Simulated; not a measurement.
**Response to strain in ZnSiP2**

Take ZnSiP₂ in the chalcopyrite structure (space group I-42d, No. 122; a = 5.3064 Å, c = 10.3798 Å) as the base. Axes: x, y, z lie along a, b, c of the conventional cell.

Strains are applied to the cell and any free atomic positions relax; under biaxial strain the out-of-plane vector relaxes too.

All numbers come from LDA, no spin-orbit coupling.

Notes on the quantities. energy relative to the base: free energy F; in-plane stress: mean in-plane stress (compression positive).

```csv
variant,ratio −ε⊥/ε∥,band gap,energy relative to the base,in-plane stress
base,–,1.11 eV,0 meV/atom,–
"biaxial strain −3.00 %, plane normal [001], relaxed out of plane",0.94,1.01 eV,+17 meV/atom,+5.0 GPa
"biaxial strain −2.25 %, plane normal [001], relaxed out of plane",0.95,1.08 eV,+9.1 meV/atom,+3.7 GPa
"biaxial strain −1.50 %, plane normal [001], relaxed out of plane",0.95,1.16 eV,+4.0 meV/atom,+2.4 GPa
"biaxial strain −0.75 %, plane normal [001], relaxed out of plane",–,1.19 eV,+1.0 meV/atom,+1.2 GPa
```

No phonon test of stability was made.
